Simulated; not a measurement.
**ZrO2: uniaxial strain ε_zz = +5.85 %**

Base system: ZrO$_{2}$ (space group Pca2_1, No. 29; a = 5.257 Å, b = 5.050 Å, c = 5.070 Å). Axes: x, y, z lie along a, b, c of the conventional cell.

It is then changed as follows: uniaxial strain ε_zz = +5.85 %, all other strain components held at zero; the atoms relax in the strained cell.

Method: PBEsol (PAW; 420 eV plane waves; spin-orbit coupling left out). k-mesh 5×5×5 (Γ-centred); smearing 0.05 eV (Fermi–Dirac).

The space group remains Pca2_1 (No. 29) and the shortest interatomic distance increases by 0.008 Å, from 2.035 Å to 2.043 Å. The energy increases by 43 meV/atom and the pressure (mean of the normal stresses, compression positive) shrinks by 10.78 GPa, from -0.01 GPa to -10.79 GPa. The band gap falls by 0.306 eV (3.86 eV → 3.56 eV) and the gap character is still indirect, Γ → Y. The smallest direct gap shrinks by 0.35 eV, from 3.97 eV to 3.62 eV and the width of the top valence band rises by 0.03 eV, from 0.83 eV to 0.86 eV. The electron mass amounts to 2.2 mₑ along x, 1.1 mₑ along y, 0.91 mₑ along z (at Y) and the valence-band top at Γ (three highest levels, from the VBM) goes from 0.00, -0.11, -0.25 eV to 0.00, -0.05, -0.25 eV. The largest internal atomic displacement comes out as 0.059 Å and the stress (xx, yy, zz, yz, xz, xy; compression positive) amounts to (-5.10, -7.03, -20.23, 0.00, 0.00, 0.00) GPa.

Final structure:

```yaml
crystal:
  lattice:
    - [5.25663, 0.00000, 0.00000]
    - [0.00000, 5.05013, 0.00000]
    - [0.00000, 0.00000, 5.36702]
  atoms:
    - { symbol: Zr, position: [0.03219, 0.26620, 0.25074] }
    - { symbol: Zr, position: [0.96781, 0.73380, 0.75074] }
    - { symbol: Zr, position: [0.53219, 0.73380, 0.25074] }
    - { symbol: Zr, position: [0.46781, 0.26620, 0.75074] }
    - { symbol: O, position: [0.36164, 0.06175, 0.10322] }
    - { symbol: O, position: [0.63836, 0.93825, 0.60322] }
    - { symbol: O, position: [0.86164, 0.93825, 0.10322] }
    - { symbol: O, position: [0.13836, 0.06175, 0.60322] }
    - { symbol: O, position: [0.22415, 0.53342, 0.00204] }
    - { symbol: O, position: [0.77585, 0.46658, 0.50204] }
    - { symbol: O, position: [0.72415, 0.46658, 0.00204] }
    - { symbol: O, position: [0.27585, 0.53342, 0.50204] }
```

Effective masses come from finite differences of ±0.01 Å⁻¹. Stability against distortions was not tested. This is not the structure that ZrO2 has at room temperature and ambient pressure.
